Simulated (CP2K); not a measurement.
CP2K run on the (110) slab of SiS2 (cut from a parent of space group no. 72; 6 atoms in the cell): self-consistent single point.

Method of the run: CP2K with PBE, GPW, DZVP-MOLOPT-SR-GTH basis, GTH-PBE potentials (GTH_POTENTIALS).

```yaml
crystal:
  lattice:
    - [6.29870, 0.00000, 0.00000]
    - [-10.17778, 4.96251, 0.00000]
    - [0.00000, 0.00000, 17.12691]
  atoms:
    - { symbol: S, position: [0.00000, 0.39631, 0.59129] }
    - { symbol: S, position: [0.00000, 0.32748, 0.40871] }
    - { symbol: S, position: [0.00000, 0.72464, 0.52485] }
    - { symbol: S, position: [0.00000, 0.99914, 0.47516] }
    - { symbol: Si, position: [0.50000, 0.61189, 0.50000] }
    - { symbol: Si, position: [0.50000, 0.11189, 0.50000] }
```

Reference input (self-consistent single point, DFT PBE, GPW, DZVP-MOLOPT-SR-GTH basis, GTH-PBE potentials (GTH_POTENTIALS)): CUTOFF = 400 Ry; REL_CUTOFF = 50 Ry; SMEAR/METHOD = FERMI_DIRAC; ELECTRONIC_TEMPERATURE = 116.05 K; KPOINTS/SCHEME = MONKHORST-PACK 4 4 1; GAMMA_CENTERED = T; XC_FUNCTIONAL = PBE; S/BASIS_SET = DZVP-MOLOPT-SR-GTH-q6; S/POTENTIAL = GTH-PBE-q6; Si/BASIS_SET = DZVP-MOLOPT-SR-GTH-q4; Si/POTENTIAL = GTH-PBE-q4; METHOD = GPW. This run's input differs from it in these lines:

```diff
@@ -40,4 +40,3 @@
     &KPOINTS
-      SCHEME MONKHORST-PACK 4 4 1
-      GAMMA_CENTERED T
+      SCHEME MONKHORST-PACK 5 5 1
     &END KPOINTS
```

Output, abridged:

```
 SCF WAVEFUNCTION OPTIMIZATION

  Step     Update method      Time    Convergence         Total energy    Change
     1 NoMix/Diag. 0.20E+00      -     1.16363339       -49.0777321246 -4.91E+01
     2 Broy./Diag. 0.20E+00      -     0.01878257       -48.1125891399  9.65E-01
     3 Broy./Diag. 0.20E+00      -     0.09586507       -48.3402856917 -2.28E-01
     4 Broy./Diag. 0.20E+00      -     0.00129912       -48.8592334461 -5.19E-01
     5 Broy./Diag. 0.20E+00      -     0.00220205       -48.8222981120  3.69E-02
     6 Broy./Diag. 0.20E+00      -     0.00034621       -48.8280952894 -5.80E-03
   [... 19 lines left out ...]
    26 Broy./Diag. 0.20E+00      -     0.00000059       -48.8499899349 -1.65E-06
    27 Broy./Diag. 0.20E+00      -     0.00000020       -48.8499943304 -4.40E-06
    28 Broy./Diag. 0.20E+00      -     0.00000038       -48.8499994939 -5.16E-06
    29 Broy./Diag. 0.20E+00      -     0.00000006       -48.8500003840 -8.90E-07
  *** SCF run converged in    29 steps ***

  Overlap energy of the core charge distribution:               0.00000000208858
  Self energy of the core charge distribution:               -117.23419917875458
  Core Hamiltonian energy:                                     26.38550458636777
  Hartree energy:                                              53.55148260699555
  Exchange-correlation energy:                                -11.55278840064970
  Electronic entropic energy:                                  -0.00000000000000
  Fermi energy:                                                -0.06477509708236

  Total energy:                                               -48.85000038395237
  Total energy (extrapolated to T->0):                        -48.85000038395237

                     Mulliken Population Analysis

   [... lines left out ...]

 STRESS| Analytical stress tensor [bar]
 STRESS|                        x                   y                   z
 STRESS|      x        6.58792646979E+03   9.16410052042E+02   1.61201964936E+02
 STRESS|      y        9.16410052042E+02   8.02056010217E+03  -7.85998569887E+01
 STRESS|      z        1.61201964936E+02  -7.85998569887E+01   4.95902379463E+03
 STRESS| 1/3 Trace                                             6.52250345553E+03
```

The run converged in 29 iterations. Against the reference run the free energy hardly moves (within 1 meV/atom), the largest force hardly changes (0.510 to 0.509 eV/Å) and the gap on the mesh goes from 3.355 to 3.328 eV.

The starting cell comes from a database of computed structures (which also holds hypothetical and non-ambient phases and stackings), without a prior relaxation at this level. The slab is cut from that crystal, and its faces are unrelaxed. Its lattice was rescaled by up to half a per cent. Spin polarisation is off, though cut faces can carry moments; a gap of a slab can lie between surface states. Values carry the incompleteness of an atom-centred basis. Another mesh or the band path of this cell gives a smaller gap, so this value is not converged in the mesh.

Cost on one core of a shared machine: roughly 2 min.
